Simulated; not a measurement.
Consider TiO2 in the anatase structure (space group I4_1/amd, No. 141).

```
CELL_PARAMETERS angstrom
     -1.88893     1.88893     4.79189
      1.88893    -1.88893     4.79189
      1.88893     1.88893    -4.79189
ATOMIC_POSITIONS crystal
  Ti 0.50000 0.50000 0.00000
  Ti 0.25000 0.75000 0.50000
  O  0.29273 0.29273 0.00000
  O  0.04273 0.54273 0.50000
  O  0.45727 0.95727 0.50000
  O  0.70727 0.70727 0.00000
```

Calculations: DFT with r2SCAN, PAW potentials and a 500 eV plane-wave cutoff, without spin-orbit coupling.

Base values:

| Property | Value |
|---|---|
| Band gap | 2.53 eV |
| Lattice parameter a | 3.778 Å |

Modification: cell and atoms relaxed at a pressure of 45 GPa.

Problem. What is the electron mass under this pressure, and how do the band gap and lattice parameter a change?

Solution. The electron mass is 2.7 mₑ along c, 0.33 mₑ across (at Γ); the band gap drops by 0.413 eV (2.53 eV → 2.11 eV); the lattice parameter a shrinks by 0.081 Å, from 3.778 Å to 3.697 Å.

Load acts through the strain it causes; cell and atoms are relaxed under it. Effective masses come from finite differences of ±0.01 Å⁻¹. Stability against distortions was not tested. No other phases were tried under pressure; real anatase transforms to denser phases well below 45 GPa, so this is a hypothetical compressed anatase. The final runs are not spin-polarised.
